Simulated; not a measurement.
A structure of Ag-slab on cBN(111), H below, bare-slab (a run towards one local minimum of the spacing) (layers strained to one cell) off equilibrium:

```
CELL_PARAMETERS angstrom
      5.09345     0.00000     0.00000
     -2.54673     4.41106     0.00000
      0.00000     0.00000    33.07800
ATOMIC_POSITIONS crystal
  N  0.16667 0.33333 0.30383
  N  0.16667 0.83333 0.30383
  N  0.66667 0.33333 0.30383
  N  0.66667 0.83333 0.30383
  B  0.33333 0.16667 0.31983
  B  0.33333 0.66667 0.31983
  B  0.83333 0.16667 0.31983
  B  0.83333 0.66667 0.31983
  N  0.33333 0.16667 0.36730
  N  0.33333 0.66667 0.36730
  N  0.83333 0.16667 0.36730
  N  0.83333 0.66667 0.36730
  B  0.00000 0.00000 0.38330
  B  0.00000 0.50000 0.38330
  B  0.50000 0.00000 0.38330
  B  0.50000 0.50000 0.38330
  N  0.00000 0.00000 0.43077
  N  0.00000 0.50000 0.43077
  N  0.50000 0.00000 0.43077
  N  0.50000 0.50000 0.43077
  B  0.16667 0.33333 0.44677
  B  0.16667 0.83333 0.44677
  B  0.66667 0.33333 0.44677
  B  0.66667 0.83333 0.44677
  H  0.16667 0.33333 0.27208
  H  0.16667 0.83333 0.27208
  H  0.66667 0.33333 0.27208
  H  0.66667 0.83333 0.27208
  Ag 0.00000 0.00000 0.51480
  Ag 0.33333 0.66667 0.51480
  Ag 0.66667 0.33333 0.51480
  Ag 0.33333 0.33333 0.58583
  Ag 0.66667 0.00000 0.58583
  Ag 0.00000 0.66667 0.58583
  Ag 0.33333 0.00000 0.65687
  Ag 0.66667 0.66667 0.65687
  Ag 0.00000 0.33333 0.65687
  Ag 0.00000 0.00000 0.72791
  Ag 0.33333 0.66667 0.72791
  Ag 0.66667 0.33333 0.72791
```

Method: PBE+D3(BJ) (plane waves to 420 eV, PAW). Spin–orbit coupling is left out. Its k-point mesh 8×8×1, Fermi–Dirac width 0.05 eV. A dipole correction is on.

**Question.** What forces act on the atoms (eV/Å, in the order given)?

**Answer.** 
```tsv
atom	Fx	Fy	Fz
N1	0.000	0.001	0.397
N2	0.001	0.000	0.397
N3	0.000	0.000	0.409
N4	-0.001	0.000	0.397
B5	-0.005	-0.003	0.064
B6	0.000	0.000	0.075
B7	0.005	-0.003	0.064
B8	0.000	0.006	0.064
N9	-0.010	-0.005	-0.809
N10	0.000	0.000	-0.864
N11	0.010	-0.006	-0.809
N12	0.000	0.011	-0.809
B13	0.000	0.000	0.487
B14	0.006	0.002	0.638
B15	-0.001	-0.006	0.638
B16	-0.005	0.004	0.638
N17	0.000	0.000	-0.069
N18	-0.002	-0.009	-0.175
N19	-0.007	0.007	-0.175
N20	0.009	0.003	-0.175
B21	0.004	0.247	0.199
B22	0.211	-0.127	0.199
B23	0.000	0.000	-0.052
B24	-0.216	-0.120	0.199
H25	0.000	-0.001	0.183
H26	-0.001	0.001	0.183
H27	0.000	0.000	0.182
H28	0.001	0.000	0.183
Ag29	0.000	0.000	-0.749
Ag30	0.000	0.000	-0.755
Ag31	0.000	0.000	-0.085
Ag32	0.018	0.007	0.141
Ag33	-0.015	0.012	0.141
Ag34	-0.003	-0.019	0.141
Ag35	-0.009	-0.008	-0.064
Ag36	-0.003	0.012	-0.064
Ag37	0.011	-0.003	-0.064
Ag38	0.000	0.000	-0.105
Ag39	0.000	0.000	-0.101
Ag40	0.000	0.000	-0.094
```
